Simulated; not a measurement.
Given:

```yaml
crystal:
  lattice:
    - [3.82304, 0.00000, 0.00000]
    - [0.00000, 3.82304, 0.00000]
    - [1.91152, -1.91152, 2.72759]
  atoms:
    - { symbol: Si, position: [0.00000, 0.00000, 0.00000] }
    - { symbol: Si, position: [0.75000, 0.75000, 0.50000] }
```

No spin polarisation.

Level of theory: PBEsol/PAW, no SOC. Γ-centred 11×11×11 mesh, Fermi–Dirac width 0.05 eV.

Question: What valence-band top at Γ (three highest levels, from the VBM) does the calculation give?

Answer: 0.00, 0.00, -0.06 eV.

Question: Estimate the band gap.

Answer: 0.41 eV.

The cells carry an imposed strain or load. No phonon test of stability was made. The cell was made from Si in the diamond structure (space group Fd-3m, No. 227) by this change: biaxial strain −0.50 %, plane normal [001], relaxed out of plane.
